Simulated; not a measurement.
Start from CrB₂ (space group P6/mmm, No. 191; ferromagnetic).

```
CELL_PARAMETERS angstrom
      2.95482     0.00000     0.00000
     -1.47741     2.55895     0.00000
      0.00000     0.00000     2.93079
ATOMIC_POSITIONS crystal
  Cr 0.00000 0.00000 0.00000
  B  0.66667 0.33333 0.50000
  B  0.33333 0.66667 0.50000
```

All numbers come from PBEsol/PAW, scalar-relativistic without spin-orbit coupling.

Before the change:

The largest site moment is 0.57 μB. The shortest interatomic distance is 1.706 Å.

Now apply this change: the Cr moments are set antiparallel in a 6-atom cell (cell doubled with q = (0, 0, 1/2) in the reciprocal basis of the base), and the cell is relaxed again.

Starting cell:

```yaml
crystal:
  lattice:
    - [-1.47741, -2.55895, 0.00000]
    - [-1.47741, 2.55895, 0.00000]
    - [0.00000, 0.00000, -5.86158]
  atoms:
    - { symbol: Cr, position: [0.00000, 0.00000, 0.00000] }
    - { symbol: Cr, position: [0.00000, 0.00000, 0.50000] }
    - { symbol: B, position: [0.33333, 0.66667, 0.75000] }
    - { symbol: B, position: [0.33333, 0.66667, 0.25000] }
    - { symbol: B, position: [0.66667, 0.33333, 0.75000] }
    - { symbol: B, position: [0.66667, 0.33333, 0.25000] }
```

The run started spin-polarised and ended antiferromagnetic, with opposite moments on neighbouring Cr layers.

### Question
Estimate the effect on the largest site moment, energy relative to the base and shortest interatomic distance.

### Answer
The largest site moment rises by 0.44 μB, from 0.57 μB to 1.01 μB; the energy falls slightly, by less than 0.01 eV per atom, so the antiparallel order is the lower of the two; the shortest interatomic distance increases by 0.017 Å (1.706 Å → 1.723 Å).

Other magnetic orders, which the real material may have, were not ruled out. No phonon test of stability was made.
